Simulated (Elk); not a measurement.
Convergence study of the k-point mesh for Sr (Fm-3m, 1 atom in the cell)

```
CELL_PARAMETERS angstrom
      0.00000     3.03088     3.03088
      3.03088     0.00000     3.03088
      3.03088     3.03088     0.00000
ATOMIC_POSITIONS crystal
  Sr 0.00000 0.00000 0.00000
```

Level of theory: PBE, all-electron FP-LAPW, Elk's shipped species files, APW+lo basis with extra local orbitals in Elk.

Base settings: xctype = 20; rgkmax = 8; stype = 3; swidth = 0.00367493 Ha; ngridk = 4 4 4; gmaxvr = 14 1/bohr; nxlo = 2; lorbcnd = true; lmaxi = 3.

The second cell is the first with its lattice scaled by 0.98.

Only quantities that move along the ladder and can be compared are tabulated.

The starting cell has typed, rounded lattice constants, without a prior relaxation at this level. Its lattice was rescaled by up to half a per cent. Values depend on the basis (sphere radii, cutoffs, local orbitals), which need not be converged. Without a gap the base mesh of 4 4 4 is coarse (it stands for a supercell whose shortest vector is 17 Å).

| ngridk | free energy less the last step's (meV/atom) | energy of the compressed cell less the first (meV/atom) |
|---|---|---|
| 2 2 2 | 8.83 | -74.80 |
| 3 3 3 | 98.40 | 19.79 |
| 4 4 4 | -41.27 | 8.31 |
| 5 5 5 | -2.75 | 4.00 |
| 6 6 6 | 12.83 | 6.91 |
| 7 7 7 | -3.48 | 6.07 |
| 8 8 8 | -0.57 | 5.66 |
| 9 9 9 | 1.49 | 6.24 |
| 10 10 10 | -0.49 | 6.01 |
| 11 11 11 | -0.19 | 6.05 |
| 12 12 12 | 0.25 | 6.11 |
| 14 14 14 | -0.03 | 6.06 |
| 15 15 15 | 0.02 | 6.10 |
| 17 17 17 | 0.01 | 6.06 |
| 18 18 18 | 0.01 | 6.11 |
| 20 20 20 | -0.01 | 6.06 |
| 23 23 23 | 0.02 | 6.02 |
| 25 25 25 | 0.00 | 6.06 |

Coarsest ngridk that holds the energy of the compressed cell less the first within 1 meV/atom of the last step, with all finer ones: 6 6 6; the step before is off by 2.1 meV/atom.

Coarsest ngridk that holds the free energy within 1 meV/atom of the last step, with all finer ones: 10 10 10; the step before is off by 1.5 meV/atom.

The energy difference between the two cells stays within 1 meV/atom of the last step's from 6 6 6 on, the total only from 10 10 10 on: much of the error is common to both cells and cancels.
